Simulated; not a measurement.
zinc blende GaN, (110) cell, strained to SiC +2.0% (GaN held in this type, which need not be the stable form; held in plane at the lattice of SiC strained by +2 %): strain -1.78 and -1.78 % in plane, +1.02 % along the normal after relaxing.

```yaml
crystal:
  lattice:
    - [3.15900, 0.00000, 0.00000]
    - [0.00000, 4.46738, 0.00000]
    - [0.00000, 0.00000, 3.24922]
  atoms:
    - { symbol: Ga, position: [0.00000, 0.99781, 0.00000] }
    - { symbol: N, position: [0.50000, 0.25219, 0.00000] }
    - { symbol: Ga, position: [0.50000, 0.49781, 0.50000] }
    - { symbol: N, position: [0.00000, 0.75219, 0.50000] }
```

Values marked by level come from PBE (plane waves to 420 eV, PAW); r2SCAN (plane waves to 500 eV, PAW); PBE with spin-orbit coupling (plane waves to 420 eV, PAW); HSE06 (plane waves to 420 eV, PAW); HSE06 with spin-orbit coupling (plane waves to 420 eV, PAW). Geometries and values that name no level are of the first. Values not marked SOC have no spin–orbit coupling; PBE gaps are too small against experiment. Its k-point mesh 10×7×10, Fermi–Dirac width 0.01 eV. HSE06 ran on meshes of its own (6×5×6, 5×4×5); its edges and gaps are taken over the mesh and over extra points off it, mostly where PBE has its edges.

All levels ran on one geometry.

| level | mesh | gap (eV) | valence edge over the mean potential (eV) | conduction edge (eV) |
|---|---|---|---|---|
| PBE | 10×7×10 | 1.62 | 4.43 | 6.05 |
| r2SCAN | 10×7×10 | 2.03 | 4.15 | 6.18 |
| HSE06 | 6×5×6 | 2.86 | 3.60 | 6.45 |
| PBE+SOC | 10×7×10 | 1.62 | 4.43 | 6.05 |
| HSE06+SOC | 5×4×5 | 2.86 | 3.60 | 6.46 |
